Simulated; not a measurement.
The parent structure is Rh in the fcc (Cu type) structure (space group Fm-3m, No. 225; a = 3.8301 Å).

(Cell as relaxed with PBE.)

Levels (PAW): PBE (420 eV, no SOC); PBEsol (420 eV, no SOC).

Each level relaxes its own structure.

| base | PBE | PBEsol |
|---|---|---|
| volume per atom | 14.05 Å³ | 13.50 Å³ |
| lattice parameter a | 3.830 Å | 3.780 Å |
| band gap | zero | zero |

Now apply this change: every Rh is replaced by C; the structure is relaxed again.

| quantity | PBE | PBEsol |
|---|---|---|
| shortest interatomic distance | 2.179 Å | (withheld) |
| band gap | zero | (withheld) |

Q: What does PBEsol give?

A: 
- shortest interatomic distance, PBEsol: 2.147 Å
- band gap, PBEsol: zero

PBE's shortest interatomic distance lies 0.032 Å above PBEsol's (1.5 %); the two agree on the band gap. Neither level is exact; PBEsol is the comparison here, not a measurement.

No phonon test of stability was made. As relaxed here, C is a hypothetical phase, not in the database extracts checked. The final runs are not spin-polarised.
